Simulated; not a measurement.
Structure of alpha cristobalite, Nb interstitial (periodic cell): The frame is taken from a snapshot of dynamics held at 1100 K (mean kinetic temperature of the stretch 1112 K), run with the CHGNet potential and a short-range wall. The name is that of the starting crystal, which the dynamics can distort; the cell is held at a set size, which can lie a per cent or two off the relaxed lattice, and any defect was built in by hand and is neutral. The stretch lasted under a few ps.

```xyz
49
Lattice="10.1160 0.0000 0.0000 0.0000 10.1160 0.0000 0.0000 0.0000 7.0638" Properties=species:S:1:pos:R:3 pbc="T T T"
Si     3.5798     1.1736     5.0360
Si     1.1667     3.5205     2.0651
Si     3.5424     3.9863     3.5341
Si     1.5027     1.2479     0.1807
O      2.1750     1.5840     5.8405
O      3.8717     2.2339     3.8915
O      1.9288     4.2512     3.3656
O      4.0880     4.8219     4.7546
O      1.6388     9.8675     0.5642
O     10.0507     1.5314     6.8681
O      2.0323     2.4115     1.3277
O      4.3628     4.3627     2.1896
Si     3.8959     6.2496     5.5152
Si     0.9300     8.7319     1.5084
Si     3.7434     8.5827     3.4585
Si     1.2573     5.8965     7.0307
O      2.7731     6.3928     6.5691
O      3.5157     7.2245     4.1826
O      2.2925     8.1221     2.4088
O      3.2397     9.7166     4.4055
O      1.4554     4.6885     0.9447
O      0.5290     6.0044     5.5603
O      0.5841     7.4005     0.6003
O      4.8341     8.6355     2.1547
Si     8.9725     1.7169     5.6638
Si     5.8244     3.8364     1.8099
Si     8.6018     3.8412     3.4580
Si     6.2070     1.3196     7.0143
O      7.5874     1.6936     6.3221
O      9.2126     3.0263     4.8224
O      6.9307     3.7033     3.2875
O      9.0920     5.4347     3.6856
O      6.5827    10.0027     0.5188
O      4.8237     1.1525     6.1147
O      5.7763     2.3945     1.0515
O      9.6171     3.3566     2.2426
Si     9.0765     6.2683     5.1692
Si     6.5009     8.9446     1.8511
Si     8.9717     9.2264     3.8581
Si     6.5932     6.3961     0.1383
O      8.1515     6.0982     6.4831
O      9.3160     7.8240     4.6695
O      7.2878     9.1974     3.2167
O      9.2115     0.5331     4.5137
O      6.5559     4.8617     0.7594
O      5.3375     6.6480     6.0445
O      7.0348     7.5487     1.2469
O      9.8660     9.3788     2.4448
Nb     1.4581     6.4332     3.3958
```

These are PBE, scalar-relativistic without spin-orbit coupling (plane waves to 420 eV, PAW) values and carry that method's errors. Sampling: a 2×2×3 Γ-centred mesh; Fermi-Dirac width 0.02 eV; collinear spin, started from a total moment of 1 μB (at the end a net moment of 2.7 μB).

**Question.** What static pressure (without the ions' kinetic part) does the frame have on this sampling and cutoff?

**Answer.** 0.47 GPa

**Question.** What forces act on the atoms?

**Answer.** 
```
atom     Fx     Fy     Fz
----  -----  -----  -----
Si1   -0.45  -1.25   1.32
Si2   -2.50   1.02  -0.54
Si3    0.72  -2.93   1.15
Si4   -1.34   3.20  -0.16
O5     2.29  -0.13  -1.42
O6    -0.52   3.32  -1.65
O7    -0.34  -1.55   0.09
O8     0.52  -0.40   1.42
O9     0.20  -1.97   1.09
O10   -0.28   0.25   0.41
O11   -0.19  -3.23  -0.70
O12   -0.52  -0.09   0.16
Si13   0.41   0.07  -2.80
Si14   1.45  -2.39   1.02
Si15  -0.15   0.32  -5.48
Si16   0.30   4.91  -0.01
O17   -1.25  -0.43   1.99
O18    0.74  -3.18   2.56
O19   -0.52   1.67   0.11
O20    0.41   3.80   1.62
O21   -0.90   0.09  -0.55
O22    0.33  -2.02   0.64
O23    0.17  -1.07  -0.38
O24    0.62   0.94   1.57
Si25   2.93  -1.67  -0.63
Si26   3.67  -0.70   0.54
Si27  -0.07  -0.25   0.81
Si28  -1.76  -0.33  -0.63
O29   -2.49   0.76   0.11
O30   -0.62   2.53  -1.77
O31   -0.05   0.11  -2.16
O32   -1.11  -0.04   0.97
O33   -0.03  -2.35   2.74
O34    0.25  -0.20  -0.63
O35   -0.11   1.00   1.26
O36    0.92  -0.14  -0.05
Si37  -0.17   0.73  -0.89
Si38  -2.17   0.52  -1.14
Si39  -1.69  -1.15  -2.53
Si40   1.52  -0.71  -0.99
O41   -1.34   0.51  -0.95
O42   -1.14   2.00  -0.50
O43    2.32   0.54   1.50
O44   -0.29   0.16   1.39
O45   -1.14   0.54   0.60
O46    3.11   0.50   2.36
O47   -0.53  -1.76  -1.43
O48    0.20  -0.37  -0.06
Nb49   0.58   0.80   0.68
```
(forces in eV/Å)
